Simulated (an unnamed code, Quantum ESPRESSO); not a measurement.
**Sr2CuO3 (Immm, 6 atoms in the cell) computed with different codes at matched settings**

Self-consistent single point.

```xyz
6
Lattice="-1.7320 1.9345 6.2133 1.7320 -1.9345 6.2133 1.7320 1.9345 -6.2133" Properties=species:S:1:pos:R:3 pbc="T T T"
Sr     1.7320     0.0000     1.8259
Sr     0.0000     1.9345     4.3875
Cu     0.0000     1.9345     0.0000
O      0.0000     0.0000     0.0000
O      1.7320     0.0000     4.2974
O      0.0000     1.9345     1.9159
```

Shared settings, as the unnamed code writes them: kpoints.mp_grid.grid = 6 6 6; scf.occupations.method = fermi_dirac; scf.occupations.width = 0.136 eV. Potentials and cutoffs stand in the table.

```json
[
 {"code": "unnamed code", "model": "LDA (PW92), PAW files made with PBE", "pressure (GPa)": "-2.24", "largest force (eV/Å)": "0.030", "cutoff": "default"},
 {"code": "Quantum ESPRESSO", "model": "LDA (PZ), GBRV 1.5 ultrasoft (LDA) pseudopotentials", "pressure (GPa)": "-1.71", "largest force (eV/Å)": "0.029", "cutoff": "50 Ry"}
]
```

Size of the force on each atom (eV/Å): Sizes of forces hide their directions: on O5 and O6 the two codes' forces point opposite ways (on O5, +0.030 along z in the unnamed code and -0.029 in Quantum ESPRESSO).

| code | Sr1 | Sr2 | Cu3 | O4 | O5 | O6 |
|---|---|---|---|---|---|---|
| unnamed code | 0.015 | 0.015 | 0.000 | 0.000 | 0.030 | 0.030 |
| Quantum ESPRESSO | 0.012 | 0.012 | 0.000 | 0.000 | 0.029 | 0.029 |

On both runs: spin polarisation is off; with an odd number of electrons in the cell that forces a metal, and a magnetic state may lie lower.

The spread over the programs that give each value: pressure within 0.53 GPa; size of the largest force within 0.001 eV/Å, which is no agreement, since the directions are opposite.

The unnamed code's pressure is given at a fixed set of plane waves, as the other plane-wave codes print theirs; with its correction for the finite basis it is -1.83 GPa (the shift of 0.41 GPa shows how far the cutoff is from converged). The same LDA comes in different parametrisations, which differ slightly.

The starting cell comes from a database of computed structures (which also holds hypothetical and non-ambient phases and stackings), without a prior relaxation at this level. Its lattice was rescaled by a random factor within 2.5 % of one.

Keys are those of the unnamed code.
